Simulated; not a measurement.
Results of r²SCAN (plane waves, PAW) for BaZrS₃ (Pnma, No. 62; cell taken from a computed entry).

Run with plane-wave cutoff 560 eV, 6×4×6 k mesh (along the axes of the cell as run), Fermi–Dirac smearing 0.01 eV, scalar-relativistic PAW data made under PBE.

Cell (relaxed with PBEsol):

```xyz
20
Lattice="7.0730 0.0000 0.0000 0.0000 9.9111 0.0000 0.0000 0.0000 6.9218" Properties=species:S:1:pos:R:3 pbc="T T T"
Ba     0.3840     2.4778     0.0850
Ba     6.6890     7.4333     6.8368
Ba     3.1525     7.4333     3.5459
Ba     3.9204     2.4778     3.3759
Zr     0.0000     0.0000     3.4609
Zr     3.5365     0.0000     0.0000
Zr     3.5365     4.9556     0.0000
Zr     0.0000     4.9556     3.4609
S      7.0329     2.4778     3.9127
S      0.0400     7.4333     3.0092
S      3.5765     7.4333     0.4517
S      3.4965     2.4778     6.4701
S      1.4708     9.5713     5.4861
S      5.6022     0.3398     1.4357
S      2.0657     0.3398     2.0252
S      5.0073     9.5713     4.8966
S      5.0073     5.2954     4.8966
S      2.0657     4.6157     2.0252
S      5.6022     4.6157     1.4357
S      1.4708     5.2954     5.4861
```

Problem. Predict the band gap.

Solution. 
band gap: 1.33 eV

Note: cell and atoms aren't relaxed at this level (largest force component 0.09 eV/Å, pressure 3.0 GPa).

Spin–orbit coupling is not included.
